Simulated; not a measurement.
We consider L1₂ (Cu3Au-type) Cu3Au, described by PBEsol (PAW).

Total energies, extrapolated to zero smearing (they compare only within this program, potentials and cutoff):

```csv
system,energy (eV/atom)
"L1₂ (Cu3Au-type) Cu3Au, relaxed",-8193.4004
fcc Cu,-6588.7762
fcc Au,-13007.1011
```

Work out the enthalpy of formation per atom.

ΔH_f ≈ ΔE = -8193.4004 − [3 × (-6588.7762) + 1 × (-13007.1011)]/4 = -0.043 eV/atom (0 K, no vibrations). The reference value is -0.074 eV/atom (measured, 320 K, no zero-point or thermal correction; as tabulated in Nepal et al. (2019), arXiv:1905.09348), a difference of +0.031 eV/atom.

Spin–orbit coupling, which matters for such heavy atoms, is left out.

The PAW data were made under PBE.
